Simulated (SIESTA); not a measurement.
Worked example: self-consistent single point of a (001) slab of La (cut from a parent of space group no. 194; 4 atoms in the cell) in SIESTA.

Level of theory: GGA PBE, numerical atomic orbitals DZP, PseudoDojo PBE standard norm-conserving potentials (rewritten from UPF to PSML) run with SIESTA.

The change in words: lattice scaled in the plane by 0.98. Reference geometry:
```
La
1.0
    3.83541     0.00000     0.00000
   -1.91771     3.32156     0.00000
    0.00000     0.00000    23.03100
La
4
Direct
  0.00000   0.00000   0.69606
  0.00000   0.00000   0.43465
  0.33333   0.66667   0.30394
  0.66667   0.33333   0.56535
```

Reference input (self-consistent single point, DFT, GGA PBE, numerical atomic orbitals DZP, PseudoDojo PBE standard norm-conserving potentials (rewritten from UPF to PSML)): XC.functional = GGA; XC.authors = PBE; potentials = PseudoDojo PBE standard; PAO.BasisSize = DZP; PAO.EnergyShift = 0.005 Ry; MeshCutoff = 300 Ry; kgrid.MonkhorstPack = 10 10 1; OccupationFunction = MP; OccupationMPOrder = 0; ElectronicTemperature = 0.272 eV; MaxSCFIterations = 150; SCF.Mixer.Method = Pulay. This run's input differs from it in these lines:

```diff
@@ -9,7 +9,7 @@
 %endblock ChemicalSpeciesLabel
-LatticeConstant              3.835412 Ang
+LatticeConstant              3.758704 Ang
 %block LatticeVectors
      1.000000000    0.000000000    0.000000000
-    -0.500000000    0.866025345    0.000000000
-     0.000000000    0.000000000    6.004830772
+    -0.500000000    0.866025364    0.000000000
+     0.000000000    0.000000000    6.127377947
 %endblock LatticeVectors
```

The program printed (abridged):

```
        iscf     Eharris(eV)        E_KS(eV)     FreeEng(eV)     dDmax    Ef(eV) dHmax(eV)
   scf:    1    -3749.709146    -3802.922720    -3803.115405  1.767795 -5.009265 21.203487
   scf:    2    -3617.820493    -3766.932167    -3767.200156  0.566729 -4.165586 40.815421
   scf:    3    -3774.636046    -3809.370473    -3809.587684  0.388245 -4.516124 17.092994
   scf:    4    -3816.956637    -3816.489408    -3816.704395  0.079283 -4.479657  6.149807
   scf:    5    -3804.871923    -3814.680480    -3814.942231  0.205345 -3.905542 10.579436
   [... 9 lines left out ...]
   scf:   15    -3817.906627    -3817.906599    -3818.150855  0.000262 -4.106159  0.001448
   scf:   16    -3817.906607    -3817.906603    -3818.150856  0.000106 -4.106127  0.000782
   scf:   17    -3817.906608    -3817.906606    -3818.150856  0.000109 -4.106153  0.000211
   scf:   18    -3817.906609    -3817.906608    -3818.150856  0.000032 -4.106161  0.000294
SCF Convergence by DM+H criterion
max |DM_out - DM_in|         :     0.0000316720
max |H_out - H_in|      (eV) :     0.0002939106
SCF cycle converged after 18 iterations

Using DM_out to compute the final energy and forces

siesta: E_KS(eV) =            -3817.9066

siesta: E_KS - E_eggbox =     -3817.9066

siesta: Atomic forces (eV/Ang):
     1    0.000000   -0.000000    0.063185
     2   -0.000001    0.000000   -0.357212
     3    0.000000   -0.000000    0.037601
     4   -0.000010    0.000005    0.256442
   Tot   -0.000010    0.000006    0.000016
   Max    0.357212
   Res    0.128702    sqrt( Sum f_i^2 / 3N )
   Max    0.357212    constrained

Stress tensor Voigt[x,y,z,yz,xz,xy] (kbar):       -7.34       -7.34       -5.95       -0.00        0.00        0.00
(Free)E + p*V (eV/cell)    -3816.9410
   [... lines left out ...]
siesta: FreeEng =     -3818.150856
   [... lines left out ...]

siesta: Cell volume =        281.786160 Ang**3

siesta: Pressure (static):
siesta:                Solid            Molecule  Units
siesta:           0.00004676          0.00003337  Ry/Bohr**3
siesta:           0.00429338          0.00306413  eV/Ang**3
siesta:           6.87875519          4.90928278  kBar

siesta: Electric dipole (a.u.)  =   -0.000000   -0.000000   -0.000318
siesta: Electric dipole (Debye) =   -0.000000   -0.000000   -0.000808
```

The run converged in 18 iterations. Against the reference run the free energy rises by 3.7 meV/atom and the largest force moves little (0.358 to 0.357 eV/Å).

The starting cell comes from a database of computed structures (which also holds hypothetical and non-ambient phases and stackings), without a prior relaxation at this level. The slab is cut from that crystal, and its faces are unrelaxed. Its lattice was rescaled in the plane by a random factor within 2.5 % of one. For this run, on top of that: lattice scaled in the plane by 0.98. Values carry the incompleteness of an atom-centred basis.

Cost on one core of a shared machine: roughly 60 s.
